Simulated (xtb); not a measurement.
xtb 6.7.1, GFN2-xTB: Ni(NMe2)(fmdH)(tmeda) (C[N](C)[Ni]12([NH]C=[NH]->1)<-[N](C)(C)CC[N]->2(C)C), charge 0, multiplicity 3, 40 atoms. The geometry is a generated start, not checked to be a minimum at this level.

```yaml
method: GFN2-xTB
"--acc": 1 (default)
"--etemp (K)": 300 (default)
detailed input (--input): "none: ANC optimiser, Lindh (1995) Hessian, microcycle=20, maxdispl=1.0, hlow=0.01 (default)"
basis_functions: 91
valence_electrons: 96
```

Charge 0 and multiplicity 3 are set for this test and not shown to be the ground state. GFN-xTB has no spin term: --uhf 2 sets the occupations alone.

The structure is relaxed from this start with --opt LEVEL for the levels crude, sloppy, loose, lax, normal, tight, vtight, extreme, once each. Up to the end of the extreme run atoms move by at most 1.7 Å along an axis.

**Question.** What is the loosest level that ends within 20 meV of the extreme run, and how many cycles does it take?

**Answer.** lax: 34 cycles against 59, ending 2.4 meV above.

```json
[
 {"level": "crude", "cycles": "1", "energy above the extreme run (meV)": "79", "gradient norm (eV/Å)": "0.19"},
 {"level": "sloppy", "cycles": "1", "energy above the extreme run (meV)": "79", "gradient norm (eV/Å)": "0.19"},
 {"level": "loose", "cycles": "1", "energy above the extreme run (meV)": "79", "gradient norm (eV/Å)": "0.19"},
 {"level": "lax", "cycles": "34", "energy above the extreme run (meV)": "2.4", "gradient norm (eV/Å)": "0.12"},
 {"level": "normal", "cycles": "39", "energy above the extreme run (meV)": "0.47", "gradient norm (eV/Å)": "0.035"},
 {"level": "tight", "cycles": "44", "energy above the extreme run (meV)": "0.16", "gradient norm (eV/Å)": "0.0086"},
 {"level": "vtight", "cycles": "58", "energy above the extreme run (meV)": "under 0.01", "gradient norm (eV/Å)": "0.0019"},
 {"level": "extreme", "cycles": "59", "energy above the extreme run (meV)": "—", "gradient norm (eV/Å)": "0.0018"}
]
```
